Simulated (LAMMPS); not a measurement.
Symmetric tilt boundaries about [1-10] in Si (diamond structure) at 0 K, each the lowest of many starting structures.

All values are model results, not measurements: classical force field (static), pair style tersoff, file SiC_Erhart-Albe.tersoff (LAMMPS).

| rotation (°) | energy | Σ | excess volume | plane |
|---|---|---|---|---|
| 26.5 | 0.996 J/m² | 19 | 0.25 Å | (116) |
| 70.5 | 1.16 J/m² | 3 | 0.31 Å | (112) |
| 86.6 | 1.15 J/m² | 17 | 0.22 Å | (223) |
| 130 | 0.939 J/m² | 11 | 0.13 Å | (332) |

Caution (rows 26.5; 86.6; 130): the lowest energy was reached by under three starts, so a lower structure may have been missed.
